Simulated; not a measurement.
Take SnO in the litharge type structure (space group P4/nmm, No. 129; a = 3.793 Å, c = 4.764 Å; layered, stacked along the Cartesian z axis) as the base.

The values are results of r2SCAN+rVV10 (PAW, no spin-orbit coupling), earlier PAW set, not measurements.

Base values:

- Pressure = 0.0 GPa
- Band gap = zero

Modification: an isotropic linear strain of −5.80 %; the atoms relax in the strained cell.

Q: How does this affect the energy relative to the base?

A: The energy rises by 101 meV/atom.

Q: How does this affect the pressure?

A: The pressure (mean of the normal stresses, compression positive) goes from zero to 14.1 GPa.

Q: Predict the new band gap.

A: The band gap remains zero.

Q: Predict the new largest internal atomic displacement.

A: The largest internal atomic displacement is 0.119 Å.

The mesh was chosen for an insulator and is coarse for the gapless case. Whether these cells are dynamically stable was not tested. All final runs are without spin polarisation. The zero or small gap of SnO can change with the level of theory.
